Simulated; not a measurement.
An input for (Si)6/(Ge)6 zinc blende (001) superlattice on Si -1.0%:

Input:
```yaml
crystal:
  lattice:
    - [3.830351821, 0.0, 0.0]
    - [0.0, 3.830351821, 0.0]
    - [0.0, 0.0, 34.512010377]
  atoms:
    - { symbol: Si, position: [0.0, 0.0, 0.0] }
    - { symbol: Si, position: [0.5, 0.0, 0.0398819] }
    - { symbol: Si, position: [0.5, 0.5, 0.0797638] }
    - { symbol: Si, position: [0.0, 0.5, 0.1196458] }
    - { symbol: Si, position: [0.0, 0.0, 0.1595277] }
    - { symbol: Si, position: [0.5, 0.0, 0.1994096] }
    - { symbol: Si, position: [0.5, 0.5, 0.2392915] }
    - { symbol: Si, position: [0.0, 0.5, 0.2791735] }
    - { symbol: Si, position: [0.0, 0.0, 0.3190554] }
    - { symbol: Si, position: [0.5, 0.0, 0.3589373] }
    - { symbol: Si, position: [0.5, 0.5, 0.3988192] }
    - { symbol: Si, position: [0.0, 0.5, 0.4387011] }
    - { symbol: Ge, position: [0.0, 0.0, 0.4803678] }
    - { symbol: Ge, position: [0.5, 0.0, 0.5238192] }
    - { symbol: Ge, position: [0.5, 0.5, 0.5672706] }
    - { symbol: Ge, position: [0.0, 0.5, 0.610722] }
    - { symbol: Ge, position: [0.0, 0.0, 0.6541735] }
    - { symbol: Ge, position: [0.5, 0.0, 0.6976249] }
    - { symbol: Ge, position: [0.5, 0.5, 0.7410763] }
    - { symbol: Ge, position: [0.0, 0.5, 0.7845277] }
    - { symbol: Ge, position: [0.0, 0.0, 0.8279791] }
    - { symbol: Ge, position: [0.5, 0.0, 0.8714305] }
    - { symbol: Ge, position: [0.5, 0.5, 0.9148819] }
    - { symbol: Ge, position: [0.0, 0.5, 0.9583333] }
basis:
  ecutwfc: 420
  ecutrho_ratio: 4
  xc_grid: 2
kpoints:
  mp_grid: { grid: [8, 8, 1] }
hamiltonian:
  xc: pbe
  dispersion: none
  pseudopotentials: { kind: paw }
scf:
  n_extra_bands: 17
  occupations: { method: fermi_dirac, width: 0.01 }
output:
  forces: true
  stress: true
  eigenstates:
    kpoints:
      - [0, 0, 0]
      - [0, 0, 0.5]
      - [0.5, 0.5, 0]
      - [0.5, 0, 0]
      - [0, 0.5, 0]
    e_range: [-4.0, 6.0]
    localisation: true
relax:
  f_tol: 0.02
  max_steps: 60
  cell: { fix: [a, b, angles], stress_tol: 0.08 }
```

These are PBE (plane waves to 420 eV, PAW) values and carry that method's errors. Scalar-relativistic, without spin–orbit coupling. Its k-point mesh 8×8×1, Fermi–Dirac width 0.01 eV.

### Question
What does the end of the output print (band table and long remarks left out, numbers rounded to eight decimals)?

### Answer
```
SCF converged after 6 iterations
Free energy (F): -59168.580683 eV
Harris-Foulkes:  -59168.580683 eV  (|F-HF|=2.91e-11)
Internal energy: -59168.579764 eV  (E = F + TS)
E sigma→0 (E₀):  -59168.580224 eV
Entropy (-TS):   -0.000920 eV (-0.038 meV/atom)
Fermi energy:    7.983085 eV
--- Per-component energies (eV) ---
  E_band       = -1801.817558
  E_kinetic    = 1827.451607
  E_local      = -139297.398800  (includes V_loc(G=0)·N_el)
  E_nonlocal   = 5337.082189
  E_hartree    = 67729.707647
  E_xc         = -1571.771556
  E_vxc        = -1339.905138  (∫ρ·V_xc dr)
  E_paw        = -30393.724920  (= ΣΔE_a)
  E_vpaw       = -3788.466746  (= ΣTr[D̂ρ^β])
  E_aug_tail   = 0.003732  (compensation charges beyond the density's cutoff)
  E_ewald      = 37200.070337
  E_smearing   = -0.000920  (= −TS)
  E_closure    = 0.000000  (closes the sum)
  Σ components = -59168.580683   (vs F -59168.580683, Δ=0.00e0)
--- Forces (eV/Å), atoms counted from 1 ---
  atom   1  Si     0.00000000     0.00000000     0.00055028
  atom   2  Si     0.00000000     0.00000000    -0.00001855
  atom   3  Si     0.00000000     0.00000000     0.00502722
  atom   4  Si     0.00000000     0.00000000    -0.00077924
  atom   5  Si     0.00000000     0.00000000    -0.00063721
  atom   6  Si     0.00000000     0.00000000    -0.00002595
  atom   7  Si     0.00000000     0.00000000     0.00002595
  atom   8  Si     0.00000000     0.00000000     0.00063721
  atom   9  Si     0.00000000     0.00000000     0.00077924
  atom  10  Si     0.00000000     0.00000000    -0.00502722
  atom  11  Si     0.00000000     0.00000000     0.00001855
  atom  12  Si     0.00000000     0.00000000    -0.00055028
  atom  13  Ge     0.00000000     0.00000000    -0.00223486
  atom  14  Ge     0.00000000     0.00000000     0.00525005
  atom  15  Ge     0.00000000     0.00000000    -0.00254084
  atom  16  Ge     0.00000000     0.00000000     0.00447160
  atom  17  Ge     0.00000000     0.00000000    -0.00173127
  atom  18  Ge     0.00000000     0.00000000     0.00261869
  atom  19  Ge     0.00000000     0.00000000    -0.00261869
  atom  20  Ge     0.00000000     0.00000000     0.00173127
  atom  21  Ge     0.00000000     0.00000000    -0.00447160
  atom  22  Ge     0.00000000     0.00000000     0.00254084
  atom  23  Ge     0.00000000     0.00000000    -0.00525005
  atom  24  Ge     0.00000000     0.00000000     0.00223486
  max |Σ_I F_I| component: 2.17e-18 eV/Å
--- Stress (GPa, compression-positive) ---
        5.385920       0.000000       0.000000
        0.000000       5.437776       0.000000
        0.000000       0.000000       0.009953
  P = ⅓ Tr σ = 3.6112 GPa (36.112 kbar)
--- Relaxed structure (2 steps of the walk, 2 accepted, 1 SCFs on fresh bases) ---
  F+E_penalty+E_count = -59168.58068344 eV   max|allowed force component| = 5.250e-3 eV/Å   (the final SCF, on the basis selected at the relaxed cell)
  cell:  # Å, volume = 505.9010 Å³
    - [3.83035182, 0.0, 0.0]
    - [0.0, 3.83035182, 0.0]
    - [0.0, 0.0, 34.48166427]
  atoms:
    - { symbol: Si, position: [0.0, 0.0, -0.00016608] }
    - { symbol: Si, position: [0.5, 0.0, 0.03961578] }
    - { symbol: Si, position: [0.5, 0.5, 0.07957605] }
    - { symbol: Si, position: [0.0, 0.5, 0.11951636] }
    - { symbol: Si, position: [0.0, 0.0, 0.15944998] }
    - { symbol: Si, position: [0.5, 0.0, 0.19938332] }
    - { symbol: Si, position: [0.5, 0.5, 0.23931781] }
    - { symbol: Si, position: [0.0, 0.5, 0.27925116] }
    - { symbol: Si, position: [0.0, 0.0, 0.31918477] }
    - { symbol: Si, position: [0.5, 0.0, 0.35912509] }
    - { symbol: Si, position: [0.5, 0.5, 0.39908535] }
    - { symbol: Si, position: [0.0, 0.5, 0.43886721] }
    - { symbol: Ge, position: [0.0, 0.0, 0.48037387] }
    - { symbol: Ge, position: [0.5, 0.0, 0.52388063] }
    - { symbol: Ge, position: [0.5, 0.5, 0.56725890] }
    - { symbol: Ge, position: [0.0, 0.5, 0.61069733] }
    - { symbol: Ge, position: [0.0, 0.0, 0.65415363] }
    - { symbol: Ge, position: [0.5, 0.0, 0.69761947] }
    - { symbol: Ge, position: [0.5, 0.5, 0.74108167] }
    - { symbol: Ge, position: [0.0, 0.5, 0.78454750] }
    - { symbol: Ge, position: [0.0, 0.0, 0.82800380] }
    - { symbol: Ge, position: [0.5, 0.0, 0.87144224] }
    - { symbol: Ge, position: [0.5, 0.5, 0.91482051] }
    - { symbol: Ge, position: [0.0, 0.5, 0.95832727] }
```

Cost: around 5 core-minutes (rough).
